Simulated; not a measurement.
AlN: x(Ga) = 0.333, 12 atoms, Cm

The reference is AlN in the wurtzite structure (space group P6_3mc, No. 186; a = 3.1138 Å, c = 4.9836 Å).

The other end (x = 1) is GaN in the wurtzite structure (space group P6_3mc, No. 186): 11.37 Å³/atom, gap 1.88 eV.

Modification: Ga replaces 33.3 % of the Al, ordered in a cell of 12 atoms (starting symmetry Cm) and fully relaxed.

The values are results of plane-wave PAW DFT at the PBEsol level (unnamed code 420 eV), no spin-orbit coupling, not measurements. k-mesh 11×11×5 (Γ-centred); smearing 0.05 eV (Fermi–Dirac), for the changed cell.

```tsv
quantity	base	changed	shift
volume per atom	10.46 Å³	10.77 Å³	+0.31 Å³
density	3.25 g/cm³	4.26 g/cm³	+1.01 g/cm³
band gap	4.09 eV	3.26 eV	-0.837 eV
gap character (in this cell's own zone, which can be folded)	direct at Γ	direct at Γ	–
valence-band top at Γ (three highest levels, from the VBM)	0.00, -0.22, -0.22 eV	0.00, -0.01, -0.06 eV	–
mixing energy	–	+6 meV/atom	–
deviation of the volume from the linear (Vegard-type) interpolation	–	0.0 %	–
bowing parameter b of this ordering, from Eg = [1−x] Eg[0] + x Eg[1] − b x [1−x]	–	0.4 eV	–
mean first-shell distances	–	Al–N 1.899 Å (end compound: three at 1.892 Å, one at 1.904 Å), Ga–N 1.940 Å (end compound: three at 1.946 Å, one at 1.953 Å)	–
```

Final structure:

```xyz
12
Lattice="5.7433 -1.5680 0.0000 5.7433 1.5680 0.0000 -1.8949 0.0000 7.1757" Properties=species:S:1:pos:R:3 pbc="T T T"
Al     3.4247     0.0000     6.3737
Al     0.8360     0.0000     1.6114
Al     7.8541     0.0000     3.9951
Ga     6.5012     0.0000     6.7714
Ga     3.9400     0.0000     2.0054
Al    -0.5334     0.0000     4.3918
N      2.5033     0.0000     0.7143
N      9.5503     0.0000     3.1324
N      5.0844     0.0000     5.4413
N      8.2298     0.0000     5.8572
N      5.6579     0.0000     1.0678
N      1.1510     0.0000     3.4889
```

These are small ordered cells, not random alloys; other orderings at the same x differ. Stability against distortions was not tested. Labels are those of the standard path for the cell's own space group.
